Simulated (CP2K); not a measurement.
Input and output of a relaxation of the atoms for Cd4SF6 (P1, 22 atoms in the cell) (CP2K).

Computed with PBEsol, GPW, DZVP-MOLOPT-PBE-GTH basis, GTH-PBE potentials (POTENTIAL_UZH) (CP2K 2026.2).

Input as run:

```
&GLOBAL
  PROJECT cd4sf6
  RUN_TYPE GEO_OPT
  PRINT_LEVEL LOW
&END GLOBAL
&FORCE_EVAL
  METHOD Quickstep
  STRESS_TENSOR ANALYTICAL
  &DFT
    BASIS_SET_FILE_NAME BASIS_MOLOPT_UZH
    POTENTIAL_FILE_NAME POTENTIAL_UZH
    &QS
      METHOD GPW
      EPS_DEFAULT 1E-11
      EXTRAPOLATION USE_GUESS
    &END QS
    &MGRID
      CUTOFF 550
      REL_CUTOFF 60
      NGRIDS 5
    &END MGRID
    &SCF
      SCF_GUESS ATOMIC
      EPS_SCF 0.001
      MAX_SCF 100
      ADDED_MOS 30
      &DIAGONALIZATION
        ALGORITHM STANDARD
      &END DIAGONALIZATION
      &MIXING
        METHOD BROYDEN_MIXING
        ALPHA 0.4
        NBUFFER 12
      &END MIXING
    &END SCF
    &KPOINTS
      SCHEME MONKHORST-PACK 3 3 4
      GAMMA_CENTERED T
    &END KPOINTS
    &XC
      &XC_FUNCTIONAL
        &PBE
          PARAMETRIZATION PBESOL
        &END PBE
      &END XC_FUNCTIONAL
    &END XC
    &PRINT
      &MO
        EIGENVALUES T
        OCCUPATION_NUMBERS T
        NDIGITS 8
        FILENAME mo
        &EACH
          QS_SCF 0
        &END EACH
        ADD_LAST NUMERIC
      &END MO
      &MULLIKEN OFF
      &END MULLIKEN
    &END PRINT
  &END DFT
  &SUBSYS
    &CELL
      ABC 7.89101000 7.89101000 5.51060000
      ALPHA_BETA_GAMMA 90.00000000 90.00000000 90.00000000
      PERIODIC XYZ
    &END CELL
    &COORD
      SCALED
      Cd       0.49714900     0.76617500     0.23522400
      Cd       0.73438600    -0.00136700     0.73229600
      Cd       0.50244800     0.23557400     0.23452200
      Cd       0.26406400     0.00195800     0.73179500
      Cd       0.00290300     0.73598300     0.27677900
      Cd       0.23494900     0.49597100     0.76457500
      Cd      -0.00181000     0.26844700     0.26582500
      Cd       0.76532000     0.49934900     0.76339100
      S        0.00779400     0.00105100     0.49740400
      S        0.49790000     0.50222200    -0.00132200
      F        0.28489000     0.28489400     0.49710200
      F        0.21356400     0.78514400    -0.00097700
      F        0.71352300     0.71033900     0.49922400
      F        0.78967500     0.21191500    -0.00370400
      F        0.21329100     0.21298100     0.00312500
      F        0.28553800     0.71739900     0.49978800
      F        0.78425800     0.78967900     0.00069100
      F        0.71249400     0.28048500     0.50236200
      F        0.49622000     0.00540600     0.97167300
      F        0.50287400    -0.00210100     0.47390900
      F       -0.00076300     0.49825100     0.52357600
      F       -0.00066600     0.50024600     0.03274300
    &END COORD
    &KIND Cd
      BASIS_SET DZVP-MOLOPT-PBE-GTH-q12
      POTENTIAL GTH-PBE-q12
    &END KIND
    &KIND S
      BASIS_SET DZVP-MOLOPT-PBE-GTH-q6
      POTENTIAL GTH-PBE-q6
    &END KIND
    &KIND F
      BASIS_SET DZVP-MOLOPT-PBE-GTH-q7
      POTENTIAL GTH-PBE-q7
    &END KIND
  &END SUBSYS
  &PRINT
    &FORCES ON
    &END FORCES
    &STRESS_TENSOR ON
    &END STRESS_TENSOR
  &END PRINT
&END FORCE_EVAL
&MOTION
  &GEO_OPT
    OPTIMIZER BFGS
    MAX_ITER 60
    MAX_FORCE 6E-4
    RMS_FORCE 4E-4
  &END GEO_OPT
  &PRINT
    &CELL ON
    &END CELL
    &RESTART OFF
    &END RESTART
    &RESTART_HISTORY OFF
    &END RESTART_HISTORY
  &END PRINT
&END MOTION
```

The program printed (abridged):

```
 SCF WAVEFUNCTION OPTIMIZATION

  Step     Update method      Time    Convergence         Total energy    Change
     1 NoMix/Diag. 0.40E+00      -     1.52978594      -678.8254941885 -6.79E+02
     2 Broy./Diag. 0.40E+00      -     0.10278314      -666.2086023008  1.26E+01
     3 Broy./Diag. 0.40E+00      -     0.04309493      -681.0571727371 -1.48E+01
     4 Broy./Diag. 0.40E+00      -     0.01444347      -679.0440509253  2.01E+00
     5 Broy./Diag. 0.40E+00      -     0.00323337      -678.9192801395  1.25E-01
     6 Broy./Diag. 0.40E+00      -     0.00103178      -678.7384186425  1.81E-01
     7 Broy./Diag. 0.40E+00      -     0.00038467      -678.7701943002 -3.18E-02
  *** SCF run converged in     7 steps ***

  Overlap energy of the core charge distribution:               0.00000000318675
  Self energy of the core charge distribution:              -1411.44542432115418
  Core Hamiltonian energy:                                    421.15128894366529
  Hartree energy:                                             423.61880008294816
  Exchange-correlation energy:                               -112.09485900880004

  Total energy:                                              -678.77019430015412

 ENERGY| Total FORCE_EVAL ( QS ) energy [hartree]           -678.777425737960812

 FORCES| Atomic forces [hartree/bohr]
 FORCES|   Atom     x               y               z               |f|
 FORCES|      1  1.31832371E-03 -1.88120482E-03 -3.79970017E-03   4.44011603E-03
   [... lines left out ...]
 *** WARNING in fm/cp_fm_elpa.F:518 :: Setting real_kernel for ELPA failed ***
  Total energy:                                              -678.77293571781661
 *** WARNING in fm/cp_fm_elpa.F:518 :: Setting real_kernel for ELPA failed ***
  Total energy:                                              -678.77467362890354
 ***                    GEOMETRY OPTIMIZATION COMPLETED                      ***
   [... lines left out ...]
  Core Hamiltonian energy:                                    421.13138133003218
  Hartree energy:                                             423.63239717425637
  Exchange-correlation energy:                               -112.09302781485133

  Total energy:                                              -678.77467362890354

 ENERGY| Total FORCE_EVAL ( QS ) energy [hartree]           -678.774673628903543
```

The relaxation met its force limits, but the SCF threshold of 0.001 is loose: the total energy still moved by about 0.03 hartree in the last SCF step. The total energy is therefore not converged. With a threshold of 1E-6, the undisplaced cell gives -18470.57 eV even without relaxation, below the value in the table. The full log also holds: “WARNING in fm/cp_fm_elpa.F:518 :: Setting real_kernel for ELPA failed”.

Summary of the result:
| Property | Result |
|---|---|
| Free energy E − TS (loose SCF, not converged) | -18470.4 eV |
| Top of the valence band (on the code's own zero) | 2.61 eV |
| Gap on the k-point mesh | 1.72 eV |
| Pressure | 0.41 GPa |
| Largest force (vector length) | 0.010 eV/Å |
| Relaxation steps | 9 |

The starting cell comes from a database of computed structures (which also holds hypothetical and non-ambient phases and stackings), without a prior relaxation at this level. For this run, on top of that: atoms moved at random. Values carry the incompleteness of an atom-centred basis. The potentials were made for another functional than the one used.

Cost on one core of a shared machine: roughly 20 min.
